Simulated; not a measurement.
Base system: KMgF3 in the cubic perovskite structure (space group Pm-3m, No. 221; a = 4.0541 Å). Axes: x, y, z lie along the cube axes.

Calculations: unnamed code, PBE, PAW, cutoff 420 eV, no spin-orbit coupling.

Before the change:

The band gap is 6.96 eV and the smallest direct gap is 7.28 eV. The volume per atom is 13.33 Å³.

The change: biaxial strain +0.60 %, plane normal [001], relaxed out of plane (Cartesian); in-plane vectors clamped, the third vector and the atoms free.

Question: Estimate the effect on the band gap.

Answer: The band gap shrinks by 0.06 eV, from 6.96 eV to 6.90 eV.

Question: Estimate the effect on the smallest direct gap.

Answer: The smallest direct gap decreases by 0.06 eV (7.28 eV → 7.22 eV).

Question: Estimate the effect on the in-plane stress.

Answer: The mean in-plane stress (compression positive) comes out as -0.8 GPa.

Question: What does the calculation give for the volume per atom after the change?

Answer: The volume per atom grows by 0.11 Å³, from 13.33 Å³ to 13.44 Å³.

Whether these cells are dynamically stable was not tested.
